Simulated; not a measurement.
Competing configurations of interstitial Cd in zinc-blende CdTe, charge +2, each relaxed. Neighbours of the defect centre in Å:

A. started at void with 4Cd nearest: Cd 3.12, Cd 3.12, Cd 3.12, Cd 3.13
B. started at void with 4Te nearest: Te 2.89, Te 2.89, Te 2.90, Te 2.90

Calculation: PBE, PAW (plane waves to 420 eV). Cell and caveats: 216-site cell; Γ-point k-points; host gap 0.58 eV; charged states image-corrected; no spin–orbit coupling; finite-size errors of tenths of an eV; flagged in the runs: for some of the defects zone-centre sampling.

B is the lowest of those found; A lies 0.44 eV above it.
